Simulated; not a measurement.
Worked example: self-consistent single point of InBi (P4mm, 4 atoms in the cell) in the unnamed code.

Method: LDA (PW92), default PAW files made with PBE (plane waves; the unnamed code).

The change in words: lattice scaled by 0.98; basis.ecutrho_ratio: default → 2. Reference geometry:
```
CELL_PARAMETERS angstrom
      4.92555     0.00000     0.00000
      0.00000     4.92555     0.00000
      0.00000     0.00000     5.23795
ATOMIC_POSITIONS crystal
  In 0.50000 0.50000 0.00000
  In 0.00000 0.00000 0.00000
  Bi 0.50000 0.00000 0.36956
  Bi 0.00000 0.50000 0.63999
```

Reference input (self-consistent single point, DFT, LDA (PW92), plane waves, default PAW files made with PBE): basis.ecutwfc = 30.9 Ry; kpoints.mp_grid.grid = 5 5 4; hamiltonian.xc = lda; hamiltonian.pseudopotentials = {kind: paw} (the program's default PAW files); scf.occupations.method = gaussian; scf.occupations.width = 0.0073 Ry. This run's input differs from it in these lines:

Unnamed-code input:
```diff
@@ -2,5 +2,5 @@
   lattice:
-    - [4.925552, 0.000000, 0.000000]
-    - [0.000000, 4.925552, 0.000000]
-    - [0.000000, 0.000000, 5.237947]
+    - [4.827041, 0.000000, 0.000000]
+    - [0.000000, 4.827041, 0.000000]
+    - [0.000000, 0.000000, 5.133188]
   atoms:
@@ -12,2 +12,3 @@
   ecutwfc: 30.9 Ry
+  ecutrho_ratio: 2
 kpoints:
```

Output (repeated stretches shortened):

```
SCF iter   1: F=—  HF=-35086.075893 eV  |F-HF|=—  |Δ(HF+E_count)|=         —  Δρ=5.82e-3  dr2=2.13e-2  ethr=1.77e-3  ⟨swp⟩=7.2  Hψ=2806  notcnv=0
all-band conjugate gradients solve this SCF's bands
preconditioner: auto → Kerker (q_TF=auto, 2.404 Å⁻¹)
SCF iter   2: F=—  HF=-35086.070336 eV  |F-HF|=—  |Δ(HF+E_count)|=   5.56e-3  Δρ=2.60e-3  dr2=4.26e-3  ethr=3.80e-5  ⟨swp⟩=2.0  Hψ=945  notcnv=0
SCF iter   3: F=—  HF=-35086.069274 eV  |F-HF|=—  |Δ(HF+E_count)|=   1.06e-3  Δρ=5.07e-4  dr2=2.93e-4  ethr=7.61e-6  ⟨swp⟩=2.0  Hψ=768  notcnv=0
SCF iter   4: F=—  HF=-35086.069246 eV  |F-HF|=—  |Δ(HF+E_count)|=   2.86e-5  Δρ=1.11e-4  dr2=1.97e-5  ethr=5.23e-7  ⟨swp⟩=2.0  Hψ=721  notcnv=0
SCF iter   5: F=—  HF=-35086.069235 eV  |F-HF|=—  |Δ(HF+E_count)|=   1.07e-5  Δρ=2.92e-5  dr2=1.60e-6  ethr=3.53e-8  ⟨swp⟩=2.4  Hψ=1002  notcnv=0
SCF iter   6: F=—  HF=-35086.069235 eV  |F-HF|=—  |Δ(HF+E_count)|=   8.27e-8  Δρ=9.14e-6  dr2=1.06e-7  ethr=2.86e-9  ⟨swp⟩=2.0  Hψ=1090  notcnv=0
SCF iter   7: F=-35086.069235 eV  HF=-35086.069235 eV  |F-HF|=1.05e-9  |Δ(HF+E_count)|=   1.13e-8  Δρ=2.46e-6  dr2=7.55e-9  ethr=1.79e-10  ⟨swp⟩=8.0  Hψ=2231  notcnv=0
SCF 1 converged in 7 iterations: F = -35086.069235 eV  dr2 = 7.55e-9
Free energy (F): -35086.069235 eV
Internal energy: -35086.061006 eV  (E = F + TS)
E sigma→0 (E₀):  -35086.065121 eV
Entropy (-TS):   -0.008229 eV (-2.057 meV/atom)
Fermi energy:    9.763122 eV
--- Forces (eV/Å), atoms counted from 1 ---
  atom   1  In     0.00000000     0.00000000     0.10810338
  atom   2  In    -0.00000000     0.00000000     0.10810338
  atom   3  Bi    -0.00000000     0.00000000     0.12759719
  atom   4  Bi     0.00000000     0.00000000    -0.34378000
--- Stress (GPa, compression-positive) ---
       -0.756438       0.000000       0.000000
        0.000000      -0.756438       0.000000
        0.000000       0.000000      -1.100537
  P = ⅓ Tr σ = -0.8711 GPa (-8.711 kbar)
  The stress holds the Pulay correction, which leaves out the density cutoff's part. Without it, at fixed plane waves, as pw.x and ABINIT print it …
settings of this run that can trade accuracy for cost: basis.ecutrho_ratio < 4. Do not mix this run's numbers with those of runs without the same settings …
```

The run converged in 7 iterations. Against the reference run the free energy drops by 25.7 meV/atom, the pressure goes from -3.36 to -0.87 GPa and the largest force goes from 0.092 to 0.344 eV/Å. These differences mix the compression with the numerical error of the lower density cutoff, so they are not the effect of compression alone. The full log also holds: “WARN basis.ecutrho_ratio = 2 (ecutrho = 840.8318350010292 eV) is below the records' recommended cutoff”.

The starting cell comes from a database of computed structures (which also holds hypothetical and non-ambient phases and stackings), without a prior relaxation at this level. Its lattice was rescaled by up to half a per cent. One atom was moved a little off its site on purpose. For this run, on top of that: lattice scaled by 0.98. The unnamed code's pressure includes its estimate of the finite-basis (Pulay) stress. The density cutoff lies below the one recommended for these files.
